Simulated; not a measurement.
Consider the formation energy of H5C7 (P2₁/c) from the elements. Reaction: 7 C (graphite) + 5/2 H2 (gas) → H5C7 (P2₁/c). Negative: the products are lower in energy. The value is per atom of the solid.

H5C7 (P2₁/c), 48 atoms in the cell, k-point mesh 5×6×4 on the run's own vectors.
Space group P2₁/c (No. 14); a = 9.2900 Å, b = 5.9422 Å, c = 8.3979 Å, α = γ = 90.00°, β = 102.57°

```
atom  site  symmetry       x       y       z
----  ----  --------  ------  ------  ------
C       4e         1  0.6303  0.4701  0.2185
C       4e         1  0.3198  0.1841  0.3230
C       4e         1  0.1843  0.2642  0.2445
C       4e         1  0.0904  0.1349  0.1213
C       4e         1  0.9516  0.2133  0.0396
C       4e         1  0.1402  0.9161  0.0805
C       4e         1  0.2825  0.8401  0.1635
H       4e         1  0.5219  0.4088  0.1568
H       4e         1  0.3895  0.2858  0.4173
H       4e         1  0.1462  0.4284  0.2756
H       4e         1  0.9138  0.3780  0.0712
H       4e         1  0.3200  0.6758  0.1316
```

C (graphite, P6₃/mmc), 4 atoms in the cell, k-point mesh 18×18×6 on the run's own vectors. Conventional cell: a = 2.465 Å, b = 2.465 Å, c = 6.742 Å, α = 90.00°, β = 90.00°, γ = 120.00°.

An isolated H2 molecule (singlet) in a box of 11 × 11 × 13 Å.

All numbers come from an electronic-structure code, plane waves with PAW, the program's default PAW set, cutoff 420 eV, 500 eV for r2SCAN. The structures are at rest with PBE+D3(BJ); other levels are single points on them. HSE06 runs on coarser k-point meshes, mended by the PBE difference between the two meshes. Some cells are metallic or hold partly filled levels, where a hybrid on a coarse mesh is less sure. Neutral cells; Fermi-Dirac smearing of at most 0.05 eV in the solids, energies taken to zero width. The lattices are those relaxed with PBE+D3(BJ), so at other levels the solids can be strained, which adds to the spread. Larger cells are relaxed from a start prepared with the learned potential CHGNet, on a coarser mesh till forces fall under 0.03 eV/Å, which some starts already meet. A dispersion term (D3(BJ), or D4 for r2SCAN) was computed beside these levels and is taken off wherever the name lacks it. No zero-point or thermal terms. Cells are local rest points, mostly with their start's symmetry.

**Question.** Estimate the value that PBE returns for this input.

**Answer.** 0.00 eV/atom, for 7 C (graphite) + 5/2 H2 (gas) → H5C7 (P2₁/c).

**Question.** What do the other levels give, and how wide is the spread?

**Answer.** 
```tsv
Functional	value (eV/atom)	less PBE
PBE+D3(BJ)	0.00	0.00
r2SCAN	0.00	0.00
HSE06	-0.01	-0.01
```

The levels shown span only 0.01 eV/atom, too little to tell them apart.
